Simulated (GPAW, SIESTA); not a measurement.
A GPAW input for a self-consistent single point of PbF₂ (P1, 3 atoms in the cell) (DFT PBE, plane waves, GPAW PAW datasets PBE (gpaw-data 1.0.1)):

```python
from ase import Atoms
from ase.units import GPa
from gpaw import GPAW

atoms = Atoms(['Pb', 'F', 'F'],
              cell=[[0.000000, 2.970000, 2.970000],
                    [2.970000, 0.000000, 2.970000],
                    [2.970000, 2.970000, 0.000000]],
              scaled_positions=[[0.010192, -0.011115, 0.007182],
                                [0.235417, 0.253540, 0.252600],
                                [0.754391, 0.757575, 0.740219]],
              pbc=True)

calc = GPAW(mode={'name': 'pw', 'ecut': 950},
            xc='PBE',
            kpts=(7, 7, 7),
            occupations={'name': 'fermi-dirac', 'width': 0.02},
            nbands=-4,
            convergence={'density': 1e-05, 'bands': -2},
            symmetry={'symmorphic': False, 'tolerance': 0.0005},
            maxiter=100,
            txt='-')

atoms.calc = calc

energy = atoms.get_potential_energy()
print('Energy (eV):', round(energy, 6))
forces = atoms.get_forces()
print('Forces (eV/Ang):')
print(forces.round(5))
stress = atoms.get_stress()
print('Stress (GPa, Voigt):', (stress / GPa).round(4))
```

Problem. Write the same calculation as an input for SIESTA.

Solution. One input that does it (others would too):

```
# files in the folder: Pb.psml F.psml (PseudoDojo PBE standard)
SystemName  PbF2
SystemLabel pbf2

NumberOfAtoms                3
NumberOfSpecies              2
%block ChemicalSpeciesLabel
  1 82 Pb
  2 9 F
%endblock ChemicalSpeciesLabel
LatticeConstant              1.0 Bohr
%block LatticeVectors
     0.000000000    5.612486590    5.612486590
     5.612486590    0.000000000    5.612486590
     5.612486590    5.612486590    0.000000000
%endblock LatticeVectors
AtomicCoordinatesFormat      Ang
%block AtomicCoordinatesAndAtomicSpecies
    -0.011681010    0.051600780   -0.002741310  1
     1.503235800    1.449410490    1.452202290  2
     4.448448180    4.438991700    4.490539020  2
%endblock AtomicCoordinatesAndAtomicSpecies

XC.functional                GGA
XC.authors                   PBE
PAO.BasisSize                TZP
PAO.EnergyShift              0.01 Ry
MeshCutoff                   350 Ry
%block kgrid.MonkhorstPack
    7   0   0  0.0
    0   7   0  0.0
    0   0   7  0.0
%endblock kgrid.MonkhorstPack
OccupationFunction           FD
ElectronicTemperature        0.02 eV

MaxSCFIterations             150
SCF.Mixer.Method             Pulay
SCF.Mixer.Weight             0.1
SCF.Mixer.History            6
SCF.DM.Tolerance             1.0E-05
Diag.ParallelOverK           true
WriteForces                  true
Charge.Mulliken              end
```

Basis settings and potentials, where a program has them, do not carry over. This input uses DFT, GGA PBE, numerical atomic orbitals TZP, PseudoDojo PBE standard norm-conserving potentials (rewritten from UPF to PSML).

The starting cell has typed, rounded lattice constants, without a prior relaxation at this level. For this run, on top of that: atoms moved at random.
